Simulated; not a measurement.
# Reactions and rearrangements of defects in MgO (rock salt): r2SCAN from PBE

Each row is products less reactants as written, or the first named less the second. Values in eV. V_X is an empty X site, X_Y an X atom on a Y site, X_i an atom off the sites. "Amid" names a site's neighbours in the perfect crystal, before any dopant takes one's place. The elements after a semicolon are the references that balance the row, on whichever side they are needed. Rows that turn metallic or change their spin order or moment between the two levels are left out.

All numbers come from an electronic-structure code, plane waves with PAW, the program's default PAW set, cutoff 420 eV, 500 eV for r2SCAN. The structures are at rest with PBE, within the held lattices; other levels are single points on them. Neutral cells; Fermi-Dirac smearing of at most 0.10 eV in the solids, energies taken to zero width. The lattices are those relaxed with PBE, so at other levels the solids can be strained, which adds to the spread. A dispersion term (D3(BJ), or D4 for r2SCAN) was computed beside these levels and is taken off wherever the name lacks it. The PAW files were made for PBE and serve at the other functionals too. Space groups of crystals are read within 0.01 Å. No zero-point or thermal terms. Spin-orbit coupling is left out. No search over spin orders was made beyond those shown. The neutral V_Mg of row 3 leaves two holes on oxygen, whose ground state is a triplet; here it is taken without spin, so that row's energies lie somewhat too high. Values are for these cell sizes.
- A cell is symmetric and got no random move, so less symmetric positions weren't tried (all rows).
- A relaxation starts from a structure prepared with the learned potential CHGNet (all rows).
- A relaxation runs on a coarser mesh than the energies (all rows).

```
system                                                                                                                             spin state with PBE   PBE  r2SCAN
-----------------------------------------------------------------------------------------------------------------------  -----------------------------  ----  ------
1. [Sn_Mg + V_Mg; V_Mg amid 6 O; 2.9 Å apart] → [Sn_Mg + V_O; V_O amid 6 Mg; 1.9 Å apart]; Mg (hcp); O2 (gas), 64 sites            solids without spin  4.59    5.24
2. [Ca_Mg] → [Sr_Mg]; Ca (fcc); Sr (fcc), 64 sites                                                                                 solids without spin  2.08    2.06
3. perfect crystal → [V_Mg] and [V_O], 64 sites                                                                                    solids without spin  9.40   10.66
4. [Ca_Mg] → [Cd_Mg]; Ca (fcc); Cd (hcp), 64 sites                                                                                 solids without spin  3.77    3.78
5. [Ca_Mg] → [Zn_Mg]; Ca (fcc); Zn (hcp), 64 sites                                                                                 solids without spin  2.35    2.53
6. [Si_Mg + V_Mg; V_Mg amid 6 O; 3.0 Å apart] → [Si_Mg + V_O; V_O amid 6 Mg; 2.0 Å apart]; Mg (hcp); O2 (gas), 64 sites            solids without spin  6.55     [?]
7. [Ti_Mg + V_Mg; V_Mg amid 6 O; 2.9 Å apart] → [Ti_Mg + V_O; V_O amid 6 Mg; 2.0 Å apart]; Mg (hcp); O2 (gas), 64 sites  MgO: net moment 2.0 μB a cell  5.27    5.21
```

Problem. Fit a straight line of the r2SCAN value against the PBE value to the complete rows and predict the withheld entry. Take the line through the origin.

Solution. With x = the PBE value and y = the r2SCAN value, the six complete rows give Σx = 27.46, Σy = 29.48, Σx² = 161.2628, Σxy = 176.1932. A row's sign hangs on the direction in which it is written, so the line goes through the origin, with slope b = Σxy/Σx² = 1.093. The fitted rows themselves scatter about the line by 0.33 eV (root mean square; median size 0.28), most for row 7 (-0.55). For row 6, x = 6.55 gives y = (1.093) × (6.55) = 7.16 eV. The run itself gives 7.19 eV, so the line misses by 0.03 eV.
